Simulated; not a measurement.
Consider this model of amorphous Si₄₅N₆₀.

```xyz
105
Lattice="10.5285 0.0000 0.0000 0.0000 10.5285 0.0000 0.0000 0.0000 10.5285" Properties=species:S:1:pos:R:3 pbc="T T T"
Si     4.0423     8.9428     5.6556
Si     5.6119     2.5653     8.8600
Si     9.8834     2.0020     1.0347
Si     7.8156     8.5768     2.8802
Si     6.7837    10.5186     4.8922
Si     1.0781     6.9306    10.0451
Si     1.8064     5.0677     4.9036
Si     9.4324     4.2745     5.2147
Si     2.9676     4.2617     2.3483
Si     7.5529     5.2270     2.6299
Si     8.1950     4.1707     8.1613
Si     2.5983     9.3455     2.5476
Si    10.4210     1.5294     4.1282
Si    10.4932     2.4200     8.7877
Si     7.1267     3.3359     0.3332
Si     4.1178     4.6964     7.1378
Si     9.7986    10.4689     8.9946
Si     7.7248     1.7817     2.3952
Si     5.4825    10.4219     2.3441
Si     7.0052     5.6591     6.7621
Si     4.8446     4.7041     4.6622
Si     7.6437     8.5217     8.6657
Si     1.5683     3.8904    10.3101
Si     3.5132     5.6473     9.8700
Si     2.3429     9.9185     7.9022
Si     2.8725     1.2272     2.8595
Si     2.8791     1.9307     8.1819
Si     6.0693    10.3901     7.2848
Si     4.5829     0.0363     9.9624
Si     0.1348     8.1185     1.6413
Si     7.8891     8.9986     0.5367
Si     0.0867     4.8873     2.1802
Si     3.5806     6.9026     3.5711
Si     0.4363     5.2326     7.8804
Si     9.1376     1.1985     6.2831
Si     1.6117     0.3915     5.4580
Si     5.0676     2.4654     1.4268
Si     6.7836     6.0932    10.1863
Si     4.1307     7.6631     0.5833
Si     4.6033     7.9198     8.4718
Si    10.4057     8.1959     7.4080
Si     8.5640     8.1872     5.7140
Si     1.1702     8.1338     4.6489
Si     6.3746     6.7654     4.3834
Si     1.4763    10.3888     0.1018
N      6.5540     3.0230     2.1287
N      7.3340     7.0061     5.7777
N      0.4619     4.8911     6.0396
N      9.8621     3.9971     8.5605
N      3.5177     8.7458     7.3881
N      7.5482     7.6161    10.1171
N      2.8415     0.2922     9.4043
N      6.1320     8.7080     7.8925
N      7.8970     9.2246     4.4745
N      5.5374     4.9508     6.2582
N      2.1428     6.7422     4.5570
N      8.2241     2.0130     0.6895
N      9.0876     8.7732     1.7626
N      8.2705     4.5386     6.4598
N      6.6467     9.2806     1.7715
N      0.2828     3.5015     0.9407
N      7.3523     6.9664     2.9835
N      2.1161     0.2303     1.6075
N      0.0755     0.9599    10.2556
N      9.2167     4.7959     3.3304
N      7.2378     5.6296     8.4979
N      1.6165     5.2070     9.2165
N      5.0904     6.2951     0.0988
N      4.0353     5.3181     3.1639
N      9.4769     2.5539     5.1895
N      7.2665     2.9892     8.8957
N      6.4146     5.0068     3.9696
N      5.0234     0.7720     0.9319
N      0.2778     6.4048     1.1742
N     10.3853     0.2951     5.3993
N      9.6350     1.2880     7.9148
N      3.2806     4.3869     5.5732
N      5.2790    10.1585     5.7382
N      5.4045     0.8050     8.6088
N      2.3938     0.8649     6.9293
N      2.7635     7.1543    10.2203
N      3.6725     2.6690     2.4556
N      6.5993     0.8020     3.3919
N      9.5171     1.5116     2.6797
N      7.4586     0.6488     6.3618
N      0.8343     8.7695     0.1908
N     10.3232     7.9051     5.6601
N      0.1784     6.8815     8.4185
N      4.7688     7.5711     4.6796
N      5.3850     3.1750    10.4478
N      8.7458     8.6213     7.3737
N      3.9296    10.3673     3.2355
N      1.4467     4.4467     3.2350
N      1.6194     2.6988     9.0037
N      7.5639     5.0053     0.8013
N      1.6566     1.4567     4.0753
N      0.6522     9.5604     8.1510
N      8.3278     9.8714     9.6185
N      4.6920     8.8821    10.0447
N      4.1644     3.1021     7.9724
N      1.0107     8.6971     3.0315
N      3.5449     7.9410     2.1766
N      2.3369     9.3484     5.2013
N      4.1122     6.0486     8.2339
N      2.9274     4.4717     0.6253
```

These are PBE, scalar-relativistic without spin-orbit coupling (plane waves to 420 eV, PAW) values and carry that method's errors.

A CHGNet melt-quench gave the starting glass, which DFT then relaxed. N atoms were pushed apart under 1.9 Å during the dynamics, to hinder bonds among them. The hot cell started wider than the set density and was brought back towards it in steps. It is the lowest in DFT energy of 2 quenches. It is a model cell: composition and starting density were chosen by hand, and all elements were melted together. No dispersion term was used. Its density started from a set value of 2.99 and ended at 2.99 g/cm³. The simulated quench (nominally 300 K/ps over its main leg) is rapid and tends to freeze in more defects than a deposited or slowly cooled glass has. One small periodic cell is one sample of the glass; other quenches scatter about these values. The volume was held where the preparation left it, at a PBE pressure of 1.1 GPa. Stress components on the final sampling reach 5.2 GPa.

Cut-offs for bonds: Si-Si 2.60 Å, Si-N 2.18 Å, N-N 1.70 Å. Two cations that share two anions don't count as bonded, nor two that share one unless they lie closer than Si-Si 2.38 Å.

Give the coordination numbers, mean bond lengths and angles.


The mean coordination of Si by anions is 4.07 (42 with 4, 3 with 5) and the mean coordination of N is 3.05 (57 with 3, 3 with 4). The mean Si-N bond comes out as 1.770 Å (spread 0.071 Å, 183 counted) and the bond angle at Si is mean 109.1°, spread 15.6°. The bond angle at N is mean 115.9°, spread 17.7°.

Which atoms depart from the most common coordination of their element?

Si6 has 5 (N81 1.71 Å, N88 1.86 Å, N74 1.91 Å, N86 1.97 Å, N67 1.99 Å); Si15 has 5 (N57 1.76 Å, N95 1.79 Å, N90 1.80 Å, N46 1.91 Å, N71 2.00 Å); Si24 has 5 (N81 1.72 Å, N104 1.79 Å, N105 1.84 Å, N68 1.87 Å, N67 2.05 Å); N52 has 4 (Si25 1.82 Å, Si29 1.85 Å, Si45 1.89 Å, Si27 2.04 Å); N64 has 4 (Si17 1.81 Å, Si45 1.82 Å, Si3 1.82 Å, Si14 2.07 Å); N67 has 4 (Si23 1.71 Å, Si34 1.78 Å, Si6 1.99 Å, Si24 2.05 Å).

List the pairs of like atoms that count as bonded by the rules above.

There are none by these rules.
